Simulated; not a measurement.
Input for GaN-ML on TaS2 (TaS2 trigonal-prismatic (1H); facing N atop S, held by symmetry; GaN-ML a predicted or substrate-bound sheet, here free; layers strained to one cell):

Input:
```yaml
crystal:
  lattice:
    - [3.312845022, 0.0, 0.0]
    - [-1.656422511, 2.869007948, 0.0]
    - [0.0, 0.0, 24.49]
  atoms:
    - { symbol: S, position: [0.6666667, 0.3333333, 0.3674969] }
    - { symbol: Ta, position: [0.3333333, 0.6666667, 0.4316047] }
    - { symbol: S, position: [0.6666667, 0.3333333, 0.4957125] }
    - { symbol: Ga, position: [0.3333333, 0.6666667, 0.6325031] }
    - { symbol: N, position: [0.6666667, 0.3333333, 0.6325031] }
  symmetry: { detect: true }
basis:
  ecutwfc: 420
  ecutrho_ratio: 4
  xc_grid: 2
kpoints:
  mp_grid: { grid: [15, 15, 1] }
hamiltonian:
  xc: pbe
  dispersion: none
  pseudopotentials: { kind: paw }
scf:
  n_extra_bands: 15
  occupations: { method: fermi_dirac, width: 0.05 }
output:
  forces: true
  eigenstates:
    kpoints:
      - [0.0, 0.0, 0]
      - [0.333333, 0.333333, 0]
      - [-0.5, 0.0, 0]
      - [0.166667, 0.166667, 0]
    e_range: [-3, 3.5]
    localisation: true
efield:
  axis: 3
  dipole_correction: true
relax:
  f_tol: 0.012
  max_steps: 80
```

Level of theory: PBE (plane waves to 420 eV, PAW). Spin–orbit coupling is left out; the runs are not spin-polarised. Its k-point mesh 15×15×1, Fermi–Dirac width 0.05 eV. A dipole correction is on.

**Question.** Write the closing report of this run, without the band table and long remarks, to eight decimals at most.

**Answer.** 
```
SCF converged after 6 iterations
Free energy (F): -15906.680612 eV
Harris-Foulkes:  -15906.680612 eV  (|F-HF|=7.09e-8)
Internal energy: -15906.659531 eV  (E = F + TS)
E sigma→0 (E₀):  -15906.670072 eV
Entropy (-TS):   -0.021081 eV (-4.216 meV/atom)
Fermi energy:    -0.298405 eV
Dipole field:    D = 0.024840 V/Å  (p = 0.031953 e·Å, saw-weighted, corrected)
Work function:   Φ+ = 5.2869 eV   Φ− = 5.8952 eV
Levels:          The Fermi level and band energies are counted from a zero that moves with the ramp; work functions are not
--- Per-component energies (eV) ---
  E_band       = -619.798926
  E_kinetic    = 821.638961
  E_local      = -27533.960271  (includes V_loc(G=0)·N_el)
  E_nonlocal   = 543.952023
  E_hartree    = 13308.739548
  E_xc         = -539.645692
  E_vxc        = -510.350355  (∫ρ·V_xc dr)
  E_paw        = -11716.083512  (= ΣΔE_a)
  E_vpaw       = -558.136069  (= ΣTr[D̂ρ^β])
  E_aug_tail   = 0.000149  (compensation charges beyond the density's cutoff)
  E_efield     = 0.000397  (sawtooth field / dipole correction)
  E_vefield    = -0.429262  (∫n·V_field dr)
  E_ewald      = 9208.698865
  E_smearing   = -0.021081  (= −TS)
  E_closure    = 0.000000  (closes the sum)
  Σ components = -15906.680612   (vs F -15906.680612, Δ=0.00e0)
--- Forces (eV/Å), atoms counted from 1 ---
  atom   1  S      0.00000000    0.00000000     0.00008319
  atom   2  Ta     0.00000000    0.00000000    -0.00008499
  atom   3  S      0.00000000    0.00000000    -0.00009139
  atom   4  Ga     0.00000000    0.00000000    -0.00002390
  atom   5  N      0.00000000     0.00000000     0.00010751
  max |Σ_I F_I| component: 9.58e-6 eV/Å
--- Relaxed structure (8 steps of the walk, 8 accepted, 0 SCFs on fresh bases) ---
  F+E_penalty+E_count = -15906.68061219 eV   max|allowed force component| = 1.094e-4 eV/Å
  atoms:
    - { symbol: S, position: [0.66666667, 0.33333333, 0.35042648] }
    - { symbol: Ta, position: [0.33333333, 0.66666667, 0.41453056] }
    - { symbol: S, position: [0.66666667, 0.33333333, 0.47874881] }
    - { symbol: Ga, position: [0.33333333, 0.66666667, 0.65780363] }
    - { symbol: N, position: [0.66666667, 0.33333333, 0.65831082] }
```

Cost: roughly 90 core-seconds.
